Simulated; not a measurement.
# BP: x(Al) = 0.5, 4 atoms, R3m

The parent structure is BP in the zinc blende structure (space group F-43m, No. 216; a = 4.5366 Å).

The other end (x = 1) is AlP in the zinc blende structure (space group F-43m, No. 216): 20.56 Å³/atom, gap 1.93 eV.

Perturbation: a fraction x = 0.5 of the B sites is given to Al, ordered in a cell of 4 atoms (starting symmetry R3m) and fully relaxed.

Computed with an electronic-structure code, r2SCAN, PAW, cutoff 500 eV, scalar-relativistic without spin-orbit coupling. Γ-centred 11×11×11 mesh, Fermi–Dirac width 0.05 eV, for the changed cell.

* **Volume per atom**: 16.05 Å³ (base 11.67 Å³)
* **Density**: 2.58 g/cm³ (base 2.97 g/cm³)
* **Shortest interatomic distance**: 1.973 Å (base 1.964 Å)
* **Band gap**: 0.90 eV (base 1.41 eV)
* **Gap character (in this cell's own zone, which can be folded)**: indirect, Γ → k = (0.091, -0.455, -0.455) in the run's primitive reciprocal basis
* **Valence-band top at Γ (three highest levels, from the VBM)**: 0.00, 0.00, -0.87 eV (base 0.00, 0.00, 0.00 eV)
* **Mixing energy**: +0.317 eV/atom
* **Deviation of the volume from the linear (Vegard-type) interpolation**: -0.4 %
* **Bowing parameter b of this ordering, from Eg = [1−x] Eg[0] + x Eg[1] − b x [1−x]**: 3.1 eV
* **Mean first-shell distances**: B–P 2.091 Å (end compound 1.964 Å), Al–P 2.291 Å (end compound 2.372 Å)

Final structure:

```yaml
crystal:
  lattice:
    - [1.76462, 1.01881, 5.95072]
    - [-1.76462, 1.01881, 5.95072]
    - [0.00000, -2.03761, 5.95072]
  atoms:
    - { symbol: P, position: [0.11260, 0.11260, 0.11260] }
    - { symbol: P, position: [0.63406, 0.63406, 0.63406] }
    - { symbol: B, position: [0.00206, 0.00206, 0.00206] }
    - { symbol: Al, position: [0.50128, 0.50128, 0.50128] }
```

These are small ordered cells, not random alloys; other orderings at the same x differ. Stability against distortions was not tested. k-point labels follow each cell's own Brillouin zone.
